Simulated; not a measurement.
Strongest site found for H on several surfaces, against ½ H2(g).

Host crystals: 3C silicon carbide, with a band gap; hexagonal WC, a metal or without a clear band gap (PBE, PBE, scalar-relativistic without spin-orbit coupling).

All values below come from PBE (plane waves to 420 eV, PAW).

Counted are starts at which the adsorbate stayed whole and on top. Thin slabs; no dispersion, zero-point or thermal terms; negative values mean binding. The silicon carbide cell with one H has an odd number of electrons but was started with zero moments, so a spin-polarised state may lie lower and bind H more strongly.

```csv
"surface, area an adsorbate",bonded to,E_ads (eV),shortest bond to the host (Å)
"fcc Cu (111), 6 Å²",3 Cu,?,1.70
"fcc Cu (100), 7 Å²",4 Cu,-0.08,?
"fcc Cu (111), 11 Å²",3 Cu,?,?
"bcc Ta (110), 8 Å²",3 Ta,-0.96,1.97
"hexagonal WC (0001) (W on top), 15 Å²",3 W,-0.77,1.97
"3C silicon carbide (110) (C + Si on top), 54 Å²",C,-1.28,1.10
"fcc Al (111), 14 Å²",3 Al,0.27,1.92
"fcc Ag (111), 30 Å²",3 Ag,0.25,1.92
"hcp Ti (0001), 30 Å²",3 Ti,-1.09,1.97
```

Q: What belongs in the gaps?

A: 
- fcc Cu (111), 6 Å², E_ads (eV): -0.10
- fcc Cu (100), 7 Å², shortest bond to the host (Å): 1.87
- fcc Cu (111), 11 Å², E_ads (eV): -0.14
- fcc Cu (111), 11 Å², shortest bond to the host (Å): 1.71
